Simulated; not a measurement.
A structure of Sn 6H (hchhhc) (a stacking that need not occur in nature) off equilibrium:

```
CELL_PARAMETERS angstrom
      4.70726     0.00000     0.00000
     -2.35363     4.07661     0.00000
      0.00000     0.00000    23.06076
ATOMIC_POSITIONS crystal
  Sn 0.00000 0.00000 0.00000
  Sn 0.00000 0.00000 0.12500
  Sn 0.66667 0.33333 0.16667
  Sn 0.66667 0.33333 0.29167
  Sn 0.33333 0.66667 0.33333
  Sn 0.33333 0.66667 0.45833
  Sn 0.66667 0.33333 0.50000
  Sn 0.66667 0.33333 0.62500
  Sn 0.33333 0.66667 0.66667
  Sn 0.33333 0.66667 0.79167
  Sn 0.66667 0.33333 0.83333
  Sn 0.66667 0.33333 0.95833
```

Computed with PBE (plane waves to 420 eV, PAW). Scalar-relativistic, without spin–orbit coupling. Its k-point mesh 12×12×2, Fermi–Dirac width 0.01 eV.

**Question.** What forces act on the atoms (eV/Å, in the order given), and what is the pressure?

**Answer.** 
```json
[
 {"atom": "Sn1", "Fx": "0.000", "Fy": "0.000", "Fz": "-0.086"},
 {"atom": "Sn2", "Fx": "0.000", "Fy": "0.000", "Fz": "0.086"},
 {"atom": "Sn3", "Fx": "0.000", "Fy": "0.000", "Fz": "0.034"},
 {"atom": "Sn4", "Fx": "0.000", "Fy": "0.000", "Fz": "-0.034"},
 {"atom": "Sn5", "Fx": "0.000", "Fy": "0.000", "Fz": "-0.072"},
 {"atom": "Sn6", "Fx": "0.000", "Fy": "0.000", "Fz": "0.056"},
 {"atom": "Sn7", "Fx": "0.000", "Fy": "0.000", "Fz": "-0.038"},
 {"atom": "Sn8", "Fx": "0.000", "Fy": "0.000", "Fz": "0.038"},
 {"atom": "Sn9", "Fx": "0.000", "Fy": "0.000", "Fz": "-0.056"},
 {"atom": "Sn10", "Fx": "0.000", "Fy": "0.000", "Fz": "0.072"},
 {"atom": "Sn11", "Fx": "0.000", "Fy": "0.000", "Fz": "0.034"},
 {"atom": "Sn12", "Fx": "0.000", "Fy": "0.000", "Fz": "-0.034"}
]
```

Pressure: -0.11 GPa.
